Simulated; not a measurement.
## Mg2Sn under a change: biaxial strain +2.00 %, plane normal [001], relaxed out of plane

Take Mg2Sn (space group Fm-3m, No. 225; a = 6.664 Å; relaxed with 0.1 eV smearing) as the base. Axes: x, y, z lie along the cube axes.

The change: biaxial strain +2.00 %, plane normal [001], relaxed out of plane (Cartesian); in-plane vectors clamped, the third vector and the atoms free.

Computed with Kohn–Sham DFT with the LDA functional, run with PAW and 420 eV plane waves, scalar-relativistic without spin-orbit coupling. k-mesh 15×15×15 (Γ-centred); smearing 0.1 eV (Fermi–Dirac).

The volume per atom rises by 0.62 Å³ (24.66 Å³ → 25.28 Å³) and the space group goes from Fm-3m (No. 225) to I4/mmm (No. 139). The energy goes up by 5.1 meV/atom and the pressure (mean of the normal stresses, compression positive) goes from zero to -1.1 GPa. The band gap remains zero in LDA, which makes the bands overlap, whereas real unstrained Mg2Sn is a narrow-gap semiconductor; the strain response here is that of the gapless LDA state. The out-of-plane strain is -1.48 %. The ratio −ε⊥/ε∥ is 0.74 and the mean in-plane stress (compression positive) is -1.6 GPa.

Final structure (turned so that z lies along the plane normal):

```xyz
3
Lattice="4.8063 0.0000 0.0000 0.0000 4.8063 0.0000 2.4031 -2.4031 3.2828" Properties=species:S:1:pos:R:3 pbc="T T T"
Mg     4.8063     2.4031     1.6414
Mg     2.4031     0.0000     1.6414
Sn     0.0000     0.0000     0.0000
```

Cost of the whole job for the changed cell (relaxation, final SCF and bands): about 2.5 core-minutes (a rough figure).

Whether these cells are dynamically stable was not tested.
